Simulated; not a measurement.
The reference is NbN in the rock salt structure (space group Fm-3m, No. 225).

```yaml
crystal:
  lattice:
    - [0.00000, 2.20563, 2.20563]
    - [2.20563, 0.00000, 2.20563]
    - [2.20563, 2.20563, 0.00000]
  atoms:
    - { symbol: N, position: [0.00000, 0.00000, 0.00000] }
    - { symbol: Nb, position: [0.50000, 0.50000, 0.50000] }
```

Cartesian axes are those of the cell as printed.

Computed with r2SCAN (PAW; 500 eV plane waves; scalar-relativistic without spin-orbit coupling).

For the base:

```
Quantity                        Result
-----------------------------  -------
Pressure                       0.0 GPa
Band gap                          zero
Shortest interatomic distance  2.206 Å
```

One thing is altered: uniaxial strain ε_yy = +0.86 %, all other strain components held at zero; the atoms relax in the strained cell.

Problem. Estimate the effect on the energy relative to the base, pressure, band gap and shortest interatomic distance.

Solution. The energy goes up by 1.6 meV/atom; the pressure (mean of the normal stresses, compression positive) goes from zero to -2.7 GPa; the band gap remains zero; the shortest interatomic distance stays 2.206 Å.

Without a gap, meshes like the base's 18×18×18 leave anisotropic stresses uncertain by several tenths of a GPa, and small strain energies with them. No phonon test of stability was made. All final runs are without spin polarisation.
